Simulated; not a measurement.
Start from KTaO$_{3}$ in the cubic perovskite structure (space group Pm-3m, No. 221; a = 3.990 Å).

The other end (x = 1) is KTaS3 in the cubic perovskite structure (space group Pm-3m, No. 221; a hypothetical phase, not in the database extracts checked): 22.69 Å³/atom, gap zero; this end may not be an ambient phase.

Level of theory: r2SCAN, PAW, cutoff 500 eV, spin-orbit coupling left out.

S replaces a fraction x of O; each row is one arrangement (x, atoms in the cell, starting space group or random), with cell and positions relaxed within the starting symmetry.

One change was made to it. Results:

The shortest interatomic distance rises by 0.244 Å (1.995 Å → 2.239 Å); the band gap goes from 2.63 eV to zero; the mixing energy is +0.33 eV/atom (to 0.01 eV only: unlike meshes or grids) (against an end that may be hypothetical).

Name the change that was made.
A. x(S) = 0.5, 10 atoms, Cmmm
B. x(S) = 0.333, 10 atoms, Pmma
C. x(S) = 0.167, 10 atoms, P4/mmm
D. x(S) = 0.667, 10 atoms, P4/mmm
E. x(S) = 0.833, 10 atoms, Cmmm

D, x(S) = 0.667, 10 atoms, P4/mmm. For comparison, the mixing energy in the other runs: x(S) = 0.333, 10 atoms, Pmma gives +0.08 eV/atom; x(S) = 0.833, 10 atoms, Cmmm gives +0.01 eV/atom; x(S) = 0.5, 10 atoms, Cmmm gives +0.06 eV/atom; x(S) = 0.167, 10 atoms, P4/mmm gives +0.06 eV/atom.

These are small ordered cells, not random alloys; other orderings at the same x differ. Spin-orbit coupling, missing from the scalar runs, can matter with Ta. No phonon test of stability was made. At x(S) = 0.667 the P4/mmm symmetry holds Ta on centred sites, so it cannot move off centre to form shorter bonds; the long shortest distance and the high mixing energy belong to this held structure, and a relaxation without symmetry could end lower. Ta is formally 5+ (d0) here, so the zero gap does not come from a partly filled d shell; r2SCAN tends to give gaps too small, and a hybrid functional could open one. The final runs are not spin-polarised. Under x(S) = 0.5, 10 atoms, Cmmm the cell changed shape so far that it is another structure. Gaps under 0.05 eV, about the width of the smearing, are given as zero. The zero or small gap of KTaSO2, K2Ta2S5O and K2Ta2S3O3 can change with the level of theory.
